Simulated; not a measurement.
## NH2 on the 1x1 (10-10) surface of wurtzite ZnO (cut with top plane O + Zn), one in a 2x1 cell, started at the site 'top O'

Host crystal: wurtzite ZnO, with a band gap (PBE, scalar-relativistic without spin-orbit coupling).

The numbers are results of r2SCAN, at the PBE geometry and the start's symmetry (plane waves to 500 eV, PAW), not measurements.

Set-up: 35 atoms, 9.4 Å thick at the start under the adsorbate (thin: gaps and levels are the slab's own); mesh 3x4x1; 0.01 eV smearing; dipole correction on; single point; on the structure that PBE left under its start's symmetry; spin-polarised, no spin-orbit, no U, no dispersion correction. The starting moment vanished; as the cell has an odd number of electrons, this state has a partly filled band, which the mesh samples only coarsely. The program's check for a lower electronic state was not made. It is one chosen start, not shown to be the lowest state of the adsorbate.

- energy of the end state, in which the adsorbate broke or entered a bond of the host, against NH3(g) − ½ H2(g) at the same level = 259 kJ/mol
- change of the step from the bottom to the top vacuum level, against the clean slab = -2.54 eV
- height of the binding atom over the mean of the host atoms within 0.3 Å of the top one = 1.060 Å
- magnetic moment of the cell = 0.00 μB
- note = in the relaxation the adsorbate left its starting site by 0.6 Å

A negative adsorption energy means that the adsorbate is more stable on the surface than in its reference.
